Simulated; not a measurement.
Subject: the energy change on adding 2 H to slab B from H2 (gas). Reaction: cell B + H2 (gas) → cell A. The sign is products less reactants.

Cell A: a sheet of composition MgB2H2 laid out as a (0001) plane of MgB2 (P6/mmm), 5 atoms, hexagonal cell of 3.08 Å (8.2 Å²), symmetry P6mm, 2.9 Å thick under 16 Å of vacuum, in-plane vectors held at the crystal's; planes from bottom to top: Mg | B2 | H2, its two faces unlike (dipole correction applied); added, foreign or displaced atoms, above the top plane: two times H bound to 1 B at 1.25 Å; a model cell; against B it holds 2 H more, on a 1×1 surface cell, one H on each B; spin state with PBE: run without spin, k-point mesh 11×11×1.
```
CELL_PARAMETERS angstrom
      3.07746     0.00000     0.00000
     -1.53873     2.66516     0.00000
      0.00000     0.00000    18.90837
ATOMIC_POSITIONS crystal
  Mg 0.00000 0.00000 0.42593
  B  0.33333 0.66667 0.51140
  B  0.66667 0.33333 0.51140
  H  0.33333 0.66667 0.57735
  H  0.66667 0.33333 0.57735
```

Cell B: a sheet of composition MgB2 laid out as a (0001) plane of MgB2 (P6/mmm), 3 atoms, hexagonal cell of 3.08 Å (8.2 Å²), symmetry P6mm, 1.6 Å thick under 16 Å of vacuum, in-plane vectors held at the crystal's; planes from bottom to top: Mg | B2, its two faces unlike (dipole correction applied); all atoms within 0.5 Å of the crystal's sites, so no reconstruction; a model cell; spin state with PBE: run without spin, k-point mesh 11×11×1.
```
MgB2
1.0
    3.07746     0.00000     0.00000
   -1.53873     2.66516     0.00000
    0.00000     0.00000    17.70491
Mg B
1 2
Direct
  0.00000   0.00000   0.45486
  0.33333   0.66667   0.54665
  0.66667   0.33333   0.54665
```

Reference: an isolated H2 molecule (singlet) in a box of 11 × 11 × 13 Å.

Plane-wave PAW calculations with the program, its default PAW set, cutoff 420 eV, 500 eV for r2SCAN. The structures are at rest with PBE, within the held lattices; other levels are single points on them. Neutral cells; Fermi-Dirac smearing of at most 0.05 eV in the solids, energies taken to zero width. The lattices are those relaxed with PBE or held as stated, so at other levels the solids can be strained, which adds to the spread. A dispersion term (D3(BJ), or D4 for r2SCAN) was computed beside these levels and is taken off wherever the name lacks it. Nuclei at rest; no vibrational terms. No structure search was made; lower ones may exist. No correction for cell size. Cell A has symmetry P6mm and got no random move, so less symmetric positions, which may lie lower, weren't tried. Cell B has symmetry P6mm and got no random move, so less symmetric positions, which may lie lower, weren't tried.

### Question
Estimate the value that PBE returns for this input.

### Answer
0.70 eV, for cell B + H2 (gas) → cell A.

### Question
What do the other levels give, and how wide is the spread?

### Answer
```json
[
 {"Method": "r2SCAN", "value (eV)": "0.82", "less PBE": "0.12"}
]
```

The levels span 0.12 eV, from PBE (0.70) to r2SCAN (0.82).
